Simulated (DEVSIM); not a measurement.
System: abrupt In0.49Ga0.51P n-p junction, at 350 K.

| layer (left to right) | material | thickness (μm) | Nd (cm⁻³) | Na (cm⁻³) | τn (s) | τp (s) |
|---|---|---|---|---|---|---|
| 1 | In0.49Ga0.51P | 42.0 | 9e16 | - | 2e-9 | 2e-9 |
| 2 | In0.49Ga0.51P | 74.0 | - | 7.8e17 | 2e-9 | 2e-9 |

Left contact: ohmic. Right contact: ohmic. Voltage is applied to the left contact. Recombination: SRH at mid-gap, radiative. Mobility is μmin + (μ − μmin)/(1 + (N/Nref)^α).

Constants are typed, rounded textbook-type inputs, not results; the design itself was drawn at random and stands for no fabricated device. Values at 300 K; Nc and Nv go as T^1.5, mobilities as T to minus their exponent, the gap by Varshni's rule with the affinity fixed. The table also holds parameters that only a changed run uses.

```tsv
parameter	In0.49Ga0.51P
gap (eV)	1.89
affinity (eV)	4
permittivity	11.8
Nc (cm⁻³)	9e17
Nv (cm⁻³)	1.3e19
μn (cm²/Vs)	1500
μp (cm²/Vs)	80
μn,min	400
μp,min	15
Nref,n	2e16
Nref,p	1.5e17
αn	0.7
αp	0.8
T exponent of μn	1.66
T exponent of μp	2
B (cm³/s)	1e-10
Cn (cm⁶/s)	3e-30
Cp (cm⁶/s)	3e-30
Varshni α (eV/K)	0.0005
Varshni β (K)	250
```

Model (solved in DEVSIM): 1D drift-diffusion, Boltzmann statistics, complete ionisation; no tunnelling, impact ionisation, image-force lowering or self-heating.

Base results: dark forward voltage at 1 A/cm² (V) 1.440; dark forward voltage at 100 A/cm² (V) 1.880.

Problem. What follows from this one change: thickness of layer 2 74 → 15 μm?

Solution. dark forward voltage at 1 A/cm² little changed (1.438 V); dark forward voltage at 100 A/cm² 1.880 → 1.686 V.

Problem. What follows from this one change: constant mobility in place of the doping-dependent one?

Solution. dark forward voltage at 1 A/cm² 1.440 → 1.432 V; dark forward voltage at 100 A/cm² 1.880 → 1.704 V.
